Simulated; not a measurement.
Consider CdTe in the rock salt structure (space group Fm-3m, No. 225; a = 6.1252 Å). Axes: x, y, z lie along the cube axes.

(Cell as relaxed with PBE.)

Levels (PAW): PBE (420 eV, no SOC); PBEsol (420 eV, no SOC).

Each level relaxes its own structure.

| base | PBE | PBEsol |
|---|---|---|
| volume per atom | 28.73 Å³ | 26.99 Å³ |
| lattice parameter a | 6.125 Å | 5.999 Å |
| band gap | zero | zero |

Perturbation: a free-standing slab of 2 layers (4 atoms, 2 a layer) is cut normal to the z axis, with 15 Å of vacuum and the in-plane cell held at bulk.

```json
[
 {"quantity": "excess energy per area of both faces (slab less bulk energy over the cell's area: twice a surface energy) (uncertain by up to 0.04 J/m²)", "PBE": "0.22 J/m²", "PBEsol": "[?]"},
 {"quantity": "shortest interatomic distance", "PBE": "2.896 Å", "PBEsol": "[?]"}
]
```

**Question.** What does PBEsol give?

**Answer.** 
- excess energy per area of both faces (slab less bulk energy over the cell's area: twice a surface energy) (uncertain by up to 0.04 J/m²), PBEsol: 0.41 J/m²
- shortest interatomic distance, PBEsol: 2.857 Å

PBE's excess energy per area of both faces lies 0.19 J/m² below PBEsol's; PBE's shortest interatomic distance lies 0.0384 Å above PBEsol's (1.3 %). Neither level is exact; PBEsol is the comparison here, not a measurement.

Slab and bulk use different k-meshes, which limits the precision of the excess energy. With Te present, leaving out spin-orbit coupling can change the band edges. Stability against distortions was not tested. All final runs are without spin polarisation. This is not the structure that CdTe has at room temperature and ambient pressure. The zero or small gap of CdTe can change with the level of theory.
